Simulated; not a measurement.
Input and output of a self-consistent single point for Fe3PdN (Pm-3m, 5 atoms in the cell) (unnamed code).

Method of the run: LDA (PW92), PAW files made with PBE (plane waves; the unnamed code).

```yaml
crystal:
  lattice:
    - [3.85023, 0.00000, 0.00000]
    - [0.00000, 3.85023, 0.00000]
    - [0.00000, 0.00000, 3.85023]
  atoms:
    - { symbol: Fe, position: [0.50000, 0.00000, 0.50000], spin: 4.0 }
    - { symbol: Fe, position: [0.00000, 0.50000, 0.50000], spin: 4.0 }
    - { symbol: Fe, position: [0.50000, 0.50000, 0.00000], spin: 4.0 }
    - { symbol: Pd, position: [0.00000, 0.00000, 0.00000] }
    - { symbol: N, position: [0.50000, 0.50000, 0.50000] }
```
(The spins are starting values, not results.)

Reference input (self-consistent single point, DFT, PBEsol, plane waves, PAW files made with PBE): basis.ecutwfc = 420 eV; kpoints.mp_grid.grid = 6 6 6; hamiltonian.xc = pbesol; hamiltonian.pseudopotentials = {kind: paw} (the program's default PAW files); magnetization.spin_polarized = true; scf.occupations.method = fermi_dirac; scf.occupations.width = 0.05 eV. This run's input differs from it in these lines:

Unnamed-code input:
```diff
@@ -16,3 +16,3 @@
 hamiltonian:
-  xc: pbesol
+  xc: lda
   pseudopotentials: { paw: { folder: ./paw }, kind: paw }
```

The program printed (abridged):

```
SCF iter   1: F=—  HF=-20479.706788 eV  |F-HF|=—  |Δ(HF+E_count)|=         —  Δρ=1.63e-1 (↑1.32e-1 ↓1.63e-1)  dr2=2.94e1  dr2_m=7.25e0  M=7.343 μB ∫|m|=7.475 μB  β_m=0.30  ethr=3.10e-3  ⟨swp⟩=6.1  Hψ=6691  notcnv=0  defer=7
Mixer restart at iter 1: flushing history
all-band conjugate gradients solve this SCF's bands
preconditioner: auto → Kerker (q_TF=auto, 2.829 Å⁻¹)
   [... lines left out ...]
SCF iter  13: F=—  HF=-20479.042020 eV  |F-HF|=—  |Δ(HF+E_count)|=   4.07e-8  Δρ=5.30e-6 (↑3.13e-6 ↓5.30e-6)  dr2=4.75e-8  dr2_m=1.36e-9  M=7.956 μB ∫|m|=8.198 μB  β_m=0.94  ethr=1.10e-9  ⟨swp⟩=1.9  Hψ=2178  notcnv=0  defer=166
SCF iter  14: F=-20479.042019 eV  HF=-20479.042019 eV  |F-HF|=2.51e-8  |Δ(HF+E_count)|=   3.72e-9  Δρ=4.13e-6 (↑1.53e-6 ↓4.13e-6)  dr2=2.72e-8  dr2_m=1.08e-9  M=7.956 μB ∫|m|=8.198 μB  ethr=6.68e-11  ⟨swp⟩=8.2  Hψ=7762  notcnv=0
SCF 1 converged in 14 iterations: F = -20479.042019 eV  dr2 = 2.72e-8
Magnetization: 7.9558 μB (39.4779 up, 31.5221 down)
Absolute magnetization: 8.1985 μB (∫|ρ↑−ρ↓|, with the PAW one-centre terms)
Spin contamination: 0.1104 ħ² per cell (⟨S²⟩ above its minimum at these occupations)
Per-site moments (μB) at R_I (Å): [(2.2992755750243585, 0.7941099374999999), (2.2992755750243608, 0.7941099374999999), (2.2992755750243608, 0.7941099374999999), (0.4307944873246354, 1.123041043627751), (0.022326714782399656, 0.7941099374999999)]
Free energy (F): -20479.042019 eV
Internal energy: -20478.999815 eV  (E = F + TS)
E sigma→0 (E₀):  -20479.020917 eV
Entropy (-TS):   -0.042204 eV (-8.441 meV/atom)
Fermi energy:    17.244126 eV
--- Forces (eV/Å), atoms counted from 1 ---
  atom   1  Fe     0.00000000    -0.00000000    -0.00000000
   [... zero for the other atoms too ...]
--- Stress (GPa, compression-positive) ---
      -16.322232       0.000000       0.000000
        0.000000     -16.322232      -0.000000
        0.000000       0.000000     -16.322232
  P = ⅓ Tr σ = -16.3222 GPa (-163.222 kbar)
  The stress holds the Pulay correction. Without it, at fixed plane waves, as pw.x and ABINIT print it: P = -16.5514 GPa
```

The run converged in 14 iterations. Against the reference run the pressure goes from -8.82 to -16.32 GPa and the size of the net moment goes from 1.62 to 1.59 μB/atom.

The starting cell comes from a database of computed structures (which also holds hypothetical and non-ambient phases and stackings), without a prior relaxation at this level. The magnetic order is the one reached from the typed start; others were not searched systematically. With a pressure of about -16 GPa the cell is away from its equilibrium volume at this level. The unnamed code's pressure includes its estimate of the finite-basis (Pulay) stress.
